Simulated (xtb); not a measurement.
xtb 6.7.1, GFN1-xTB: Mn(k2OAc)(nacnac)(dme), charge 0, multiplicity 6, 46 atoms. The geometry is a generated start, not checked to be a minimum at this level.

- method: GFN1-xTB
- --acc: 1 (default)
- --etemp (K): 300 (default)
- detailed input (--input): none: ANC optimiser, Lindh (1995) Hessian, microcycle=20, maxdispl=1.0, hlow=0.01 (default)
- basis functions: 138
- valence electrons: 119

Charge 0 and multiplicity 6 are set for this test and not shown to be the ground state. GFN-xTB has no spin term: --uhf 5 sets the occupations alone.

The structure is relaxed from this start with --opt LEVEL for the levels crude, sloppy, loose, lax, normal, tight, vtight, extreme, once each. Up to the end of the extreme run atoms move by at most 1.2 Å along an axis.

Q: Which level is enough to come within 20 meV of the tightest end point?

A: vtight: 122 cycles against 122, ending 0.000 meV above.

```json
[
 {"level": "crude", "cycles": "6", "energy above the extreme run (meV)": "150", "gradient norm (eV/Å)": "0.22"},
 {"level": "sloppy", "cycles": "15", "energy above the extreme run (meV)": "55", "gradient norm (eV/Å)": "0.13"},
 {"level": "loose", "cycles": "17", "energy above the extreme run (meV)": "52", "gradient norm (eV/Å)": "0.14"},
 {"level": "lax", "cycles": "35", "energy above the extreme run (meV)": "30", "gradient norm (eV/Å)": "0.065"},
 {"level": "normal", "cycles": "40", "energy above the extreme run (meV)": "29", "gradient norm (eV/Å)": "0.035"},
 {"level": "tight", "cycles": "52", "energy above the extreme run (meV)": "29", "gradient norm (eV/Å)": "0.015"},
 {"level": "vtight", "cycles": "122", "energy above the extreme run (meV)": "under 0.01", "gradient norm (eV/Å)": "0.0024"},
 {"level": "extreme", "cycles": "122", "energy above the extreme run (meV)": "—", "gradient norm (eV/Å)": "0.0024"}
]
```
